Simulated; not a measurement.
A stack in vacuum: TiSe2 (1×1) on GaS (1×1), started at antiparallel, no shift (TiSe2 octahedral (1T); facing atoms over hollows or bridges; layers strained to one cell, which is too small for TiSe2's charge-density wave).

Calculation: PBE+D3(BJ) (plane waves to 420 eV, PAW). Scalar-relativistic, without spin–orbit coupling; the runs are not spin-polarised. Its k-point mesh 15×15×1, Fermi–Dirac width 0.05 eV. A dipole correction is on.

### Question
Predict its spacing, binding and band alignment.

### Answer
* **gap between facing atomic planes**: 3.00 Å
* **step of the vacuum level across the stack (top less bottom)**: +0.17 eV
* **in-plane strain of TiSe2 against the same sheet relaxed alone**: +3.1 %
* **interaction energy of the frozen layers**: -22.7 meV/Å²
* **interaction energy without the D3 term at this geometry**: +4.2 meV/Å²
* **work functions of the lower and upper faces**: 5.26 and 5.43 eV
* **electron and hole barriers of GaS, by shifting the isolated sheet's edges rigidly with the potential inside it**: 1.52 and 1.01 eV
* **work function of the TiSe2 sheet alone, frozen as in the stack, on the side that faces GaS**: 5.37 eV
* **electron barrier by the Schottky–Mott rule, from the layers frozen as in the stack**: 1.65 eV
